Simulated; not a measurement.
Base system: SrIF (space group P4/nmm, No. 129; a cell from a computed database, its experimental status unchecked; layered, stacked along the Cartesian z axis).

```xyz
6
Lattice="4.2004 0.0000 0.0000 0.0000 4.2004 0.0000 0.0000 0.0000 8.9169" Properties=species:S:1:pos:R:3 pbc="T T T"
Sr     2.1002     0.0000     1.3321
Sr     0.0000     2.1002     7.5847
I      2.1002     0.0000     5.9717
I      0.0000     2.1002     2.9452
F      2.1002     2.1002     0.0000
F      0.0000     0.0000     0.0000
```

Levels (PAW): PBEsol (420 eV, no spin-orbit coupling); r2SCAN (500 eV, without spin-orbit coupling); HSE06 (420 eV, spin-orbit coupling left out).

At the geometry relaxed with PBEsol, these levels gave the following band gaps, in shuffled order: (a) 5.51 eV, (b) 5.00 eV, (c) 4.34 eV.

### Question
Match each gap to its level.

### Answer
(a) HSE06; (b) r2SCAN; (c) PBEsol.

Single points use the geometry relaxed with PBEsol. Spin-orbit coupling, missing from the scalar runs, can matter with I. Stability against distortions was not tested. No dispersion term is included in the PBEsol runs.
